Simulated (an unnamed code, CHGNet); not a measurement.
**Hg (R-3m, No. 166, 1 atom in the primitive cell; a and c are those of the hexagonal cell with 3 atoms): properties by level of theory**

```csv
level (code),lattice parameter a (Å),lattice parameter c (Å)
CHGNet-r²SCAN,4.099,5.668
PBE (unnamed code),4.183,___
PBE-D3(BJ) (unnamed code),___,6.629
r²SCAN (unnamed code),___,6.000
r²SCAN+SOC (unnamed code),___,5.326
```

Question: What belongs in the gaps?

Answer: 
- PBE (unnamed code), lattice parameter c (Å): 5.863
- PBE-D3(BJ) (unnamed code), lattice parameter a (Å): 3.626
- r²SCAN (unnamed code), lattice parameter a (Å): 3.945
- r²SCAN+SOC (unnamed code), lattice parameter a (Å): 4.128

Caveats: the relaxation could not lower the start's symmetry, so the cell can be a saddle point above a distorted one (CHGNet-r²SCAN, PBE, PBE-D3(BJ), r²SCAN, r²SCAN+SOC). The unnamed code's density-functional and Hartree–Fock values are scalar-relativistic unless marked +SOC, with PAW data made under PBE.

Computed values are for the static lattice.
